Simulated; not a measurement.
```xyz
2
Lattice="0.0000 2.7150 2.7150 2.7150 0.0000 2.7150 2.7150 2.7150 0.0000" Properties=species:S:1:pos:R:3 pbc="T T T"
Si     0.0000     0.0000     0.0000
Si     1.3575     1.3575     1.3575
```

All values below come from r2SCAN, finite-displacement electron-phonon coupling, linearised Boltzmann equation (plane waves, PAW, scalar-relativistic). Condition of this run: measured lattice constant, not relaxed. Cell: cell at a tabulated measured lattice constant.

Q: Predict the intrinsic electron mobility at 300 K.

A: 1500 cm²/(V·s).

Scattering by harmonic phonons alone: no impurities, screening or carrier-carrier scattering, bands fixed at 0 K. A fine mesh of half the divisions gives 1520 cm²/(V·s) at 300 K. The mesh was bound by memory.
